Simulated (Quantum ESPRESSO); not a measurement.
**A short convergence ladder for Br (Immm, 1 atom in the cell)**

```
CELL_PARAMETERS angstrom
     -1.28291     1.71484     3.56726
      1.28291    -1.71484     3.56726
      1.28291     1.71484    -3.56726
ATOMIC_POSITIONS crystal
  Br 0.00000 0.00000 0.00000
```

Base method: LDA (PZ), GBRV 1.5 ultrasoft (LDA) pseudopotentials (plane waves; Quantum ESPRESSO).

Base settings: ecutwfc = 40 Ry; ecutrho = 200 Ry; occupations = smearing; smearing = fd; degauss = 0.0073499 Ry; potentials = {Br: br_lda_v1.4.uspp.F.UPF}; K_POINTS = automatic 10 10 10 0 0 0; conv_thr = 1e-08 Ry; mixing_beta = 0.4.

The count of work is k-points × plane waves × bands × iterations; it is no time. Core times come from one kind of shared machine, to one figure; runs under 30 s give none.

**The size of a vacancy's supercell**

On Br (Immm, 2 atoms in the cell), and larger cells.

Steps: 2 x 1 x 1 supercell, one Br atom taken out, nothing relaxed; 2 x 2 x 1 supercell, one Br atom taken out, nothing relaxed; and so on, with the mesh thinned in proportion.

Only quantities that move along the ladder and can be compared are tabulated.

```tsv
atoms	unrelaxed vacancy energy (eV)	count of work / last	core time / last (rough)
2	0.171	0.38	0.3
4	1.199	1.1	0.9
8	1.205	1.0	1
```

Smallest size that holds the unrelaxed vacancy energy within 0.1 eV of the last step, with all finer ones: 4; the step before is off by 1.0 eV. This isn't yet the energy of a lone vacancy. The atoms form chains along the shortest axis: the 2-atom cell takes out whole chains, while the 4- and 8-atom cells both take every other atom out of a chain. Their agreement therefore doesn't show convergence, which needs cells longer along the chains. All runs are without spin polarization.

On the base run: this is a non-molecular form of bromine, not the ambient solid of Br₂ molecules. The starting cell comes from a database of computed structures (which also holds hypothetical and non-ambient phases and stackings), without a prior relaxation at this level. Its lattice was rescaled by up to half a per cent.

Left out of this page: 1 run of the series outside the window shown, repeating another row's setting, or not comparable.
